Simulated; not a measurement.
## InAs under a change: x(P) = 0.75, 8 atoms, R3m

The reference is InAs in the zinc blende structure (space group F-43m, No. 216; a = 6.1091 Å).

The other end (x = 1) is InP in the zinc blende structure (space group F-43m, No. 216): 25.76 Å³/atom, gap 1.03 eV.

The change: a fraction x = 0.75 of the As sites is given to P, ordered in a cell of 8 atoms (starting symmetry R3m) and fully relaxed.

All numbers come from an electronic-structure code, r2SCAN, PAW, cutoff 500 eV, no SOC. k-mesh 9×9×9 (Γ-centred); smearing 0.05 eV (Fermi–Dirac).

```tsv
quantity	base	changed	shift
volume per atom	28.50 Å³	26.42 Å³	-2.08 Å³
density	5.53 g/cm³	4.93 g/cm³	-0.60 g/cm³
shortest interatomic distance	2.645 Å	2.557 Å	-0.0885 Å
band gap	0.08 eV	0.68 eV	+0.594 eV
gap character (in this cell's own zone, which can be folded)	direct at Γ	direct at Γ	–
electron mass	–	0.057 mₑ along c, 0.053 mₑ across (at Γ)	–
valence-band top at Γ (three highest levels, from the VBM)	0.00, 0.00, 0.00 eV	0.00, 0.00, -0.12 eV	–
mixing energy (to 0.01 eV only: unlike meshes or grids)	–	0.00 eV/atom	–
bowing parameter b of this ordering, from Eg = [1−x] Eg[0] + x Eg[1] − b x [1−x]	–	0.6 eV	–
mean first-shell distances	–	As–In 2.615 Å (end compound 2.645 Å), P–In 2.568 Å (end compound 2.558 Å)	–
```

Final structure:

```xyz
8
Lattice="2.1057 1.2157 13.7616 -2.1057 1.2157 13.7616 0.0000 -2.4315 13.7616" Properties=species:S:1:pos:R:3 pbc="T T T"
P      0.0000     0.0000    38.7465
As     0.0000     0.0000     7.7522
P      0.0000     0.0000    18.0141
P      0.0000     0.0000    28.3805
In     0.0000     0.0000     0.0228
In     0.0000     0.0000    10.3900
In     0.0000     0.0000    20.5709
In     0.0000     0.0000    30.9412
```

Cost of the whole job for the changed cell (relaxation, final SCF and bands): very roughly 17 core-minutes.

These are small ordered cells, not random alloys; other orderings at the same x differ. Effective masses come from finite differences of ±0.01 Å⁻¹. Stability against distortions was not tested. The zero or small gap of InAs can change with the level of theory. k-point labels follow each cell's own Brillouin zone.
